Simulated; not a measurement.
P_O in wurtzite ZnO: one set of geometries, relaxed with PBE, evaluated (PAW, plane waves to 420 eV, 500 eV under r2SCAN) with PBE, r2SCAN.

Set-up: 96-site cell; 2×2×2 shifted k-points; start: the O site; charged states image-corrected; energies good to tenths of an eV; PBE's gap is too narrow, so levels and Fermi-level ranges are squeezed; flagged in the runs: a host whose relaxation on this sampling wasn't shown to rest, a strain field that reaches the edge of the cell.

| quantity | PBE | r2SCAN |
|---|---|---|
| host gap (eV) | 0.74 | … |
| ε(+1/0) above the VBM (eV) | 0.27 | … |
| largest moment on one atom at charge +1 (μB) | 0.47 | … |
| neutral formation energy against O2 molecule in a box, black phosphorus (eV) | 4.73 | … |
| largest moment on one atom at charge 0 (μB) | 0.23 | … |

Given the lower rungs, what does r2SCAN give?


- host gap (eV), r2SCAN: 1.17
- ε(+1/0) above the VBM (eV), r2SCAN: 0.38
- largest moment on one atom at charge +1 (μB), r2SCAN: 0.52
- neutral formation energy against O2 molecule in a box, black phosphorus (eV), r2SCAN: 4.69
- largest moment on one atom at charge 0 (μB), r2SCAN: 0.26

The program is a quantum-chemistry and plane-wave code.
